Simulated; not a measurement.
Partial pair distribution functions of a relaxed model of amorphous Si24Ge24, broadened by 0.06 Å; density 3.92 g/cm³. Calculation: PBE, scalar-relativistic without spin-orbit coupling (plane waves to 420 eV, PAW).

Preparation: random packing, a CHGNet melt and quench, and a DFT relaxation. The hot cell started wider than the set density and was brought back towards it in steps. It is the lowest in DFT energy of 4 quenches. It is a model cell: composition and starting density were chosen by hand, and all elements were melted together. No dispersion term was used. A short ab initio anneal came between quench and relaxation. Its density started from a set value of 3.66 and ended at 3.92 g/cm³. The quench (nominally 100 K/ps over its main leg) was far faster than any real one, so the model tends to hold more defects than a real film. Values belong to this one cell and scatter from quench to quench. Volume and shape were free in the relaxation. Stress components on the final sampling reach 0.6 GPa. On a 2×2×2 Γ-centred mesh force components of up to 0.27 eV/Å stay, since the relaxation ran on one k-point at (1/4, 1/4, 1/4).

| r (Å) | g Si-Si | g Ge-Ge |
|---|---|---|
| 2.10 | 0.01 | 0.00 |
| 2.20 | 0.47 | 0.00 |
| 2.30 | 4.93 | 0.13 |
| 2.40 | 7.46 | 1.36 |
| 2.50 | 1.61 | 4.39 |
| 2.60 | 0.09 | 4.00 |
| 2.70 | 0.00 | 1.49 |
| 2.80 | 0.00 | 0.71 |
| 2.90 | 0.00 | 0.31 |
| 3.00 | 0.00 | 0.25 |
| 3.10 | 0.01 | 0.58 |
| 3.20 | 0.26 | 0.51 |
| 3.30 | 0.88 | 0.17 |
| 3.40 | 1.19 | 0.47 |
| 3.50 | 1.21 | 1.17 |
| 3.60 | 1.12 | 0.88 |
| 3.70 | 1.18 | 0.98 |
| 3.80 | 1.65 | 1.15 |
| 3.90 | 2.26 | 1.59 |
| 4.00 | 2.02 | 1.47 |
| 4.10 | 1.38 | 1.22 |
| 4.20 | 1.07 | 1.03 |
| 4.30 | 1.28 | 1.12 |
| 4.40 | 1.07 | 1.32 |
| 4.50 | 0.71 | 1.21 |
| 4.60 | 0.80 | 1.23 |
| 4.70 | 0.69 | 0.80 |

Within 2.66 Å each Si has 2.42 Si neighbours on average.
